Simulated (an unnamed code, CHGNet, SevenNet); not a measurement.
## HgSe (P3₂21, No. 154, 6 atoms in the cell; start mp-1018722; a measured phase of this formula has another space group): properties by level of theory

| level (code) | lattice constant a (Å) | lattice parameter c (Å) |
|---|---|---|
| CHGNet 0.3.0 | (withheld) | 10.766 |
| SevenNet-0 | 4.419 | (withheld) |
| SevenNet-l3i5 | 4.487 | 9.978 |
| PBEsol (unnamed code) | 4.260 | 9.669 |

### Question
Fill in the missing entries.

### Answer

- CHGNet 0.3.0, lattice constant a (Å): 4.438
- SevenNet-0, lattice parameter c (Å): 10.133

Caveats: the relaxation could not lower the start's symmetry, so the cell can be a saddle point above a distorted one (CHGNet 0.3.0, SevenNet-0, SevenNet-l3i5). The unnamed code's density-functional and Hartree–Fock values are scalar-relativistic unless marked +SOC, with PAW data made under PBE.

Static lattice: no zero-point or thermal effects.

A start named mp-… is a Materials Project structure, which need not be a measured phase.

The unnamed code is a program for electronic structure.
